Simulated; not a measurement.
## SiC: alloy series

Take SiC in the zinc blende structure (space group F-43m, No. 216; a = 4.357 Å) as the base.

The other end (x = 1) is AlC in the zinc blende structure (space group F-43m, No. 216; a hypothetical phase, not in the database extracts checked): 12.40 Å³/atom, gap zero; this end may not be an ambient phase.

Al replaces a fraction x of Si; each row is one arrangement (x, atoms in the cell, starting space group or random), fully relaxed.

Method: PBEsol, PAW, cutoff 420 eV, no SOC.

Notes on the quantities. mixing energy: to 0.01 eV only: unlike meshes or grids; against an end that may be hypothetical; deviation of the volume from the linear: Vegard-type) interpolation.

| case | mixing energy | deviation of the volume from the linear | shortest interatomic distance |
|---|---|---|---|
| base | – | – | 3.565 bohr |
| x(Al) = 0.25, 8 atoms, Cm | -0.01 eV/atom | -0.7 % | 3.520 bohr |
| x(Al) = 0.25, 8 atoms, P-4m2 | -0.03 eV/atom | -0.6 % | 3.513 bohr |
| x(Al) = 0.25, 8 atoms, R3m | -0.01 eV/atom | -0.8 % | … |
| x(Al) = 0.333, 6 atoms, Imm2 | -0.03 eV/atom | -0.8 % | 3.539 bohr |
| x(Al) = 0.5, 4 atoms, P-4m2 | -0.04 eV/atom | … | 3.542 bohr |
| x(Al) = 0.5, 8 atoms, Pmn2_1 | -0.02 eV/atom | -1.1 % | 3.520 bohr |
| x(Al) = 0.75, 8 atoms, Amm2 | -0.03 eV/atom | -2.0 % | 3.555 bohr |

Some entries are withheld; estimate them.


- x(Al) = 0.25, 8 atoms, R3m, shortest interatomic distance: 3.485 bohr
- x(Al) = 0.5, 4 atoms, P-4m2, deviation of the volume from the linear: -1.3 %

Each cell is one ordered arrangement of few atoms, which overstates ordering effects compared with a random alloy. No phonon test of stability was made. The final runs are not spin-polarised. An odd electron count without spin: AlSi3C4, AlC, AlSi2C3, AlSiC2 and Al3SiC4.
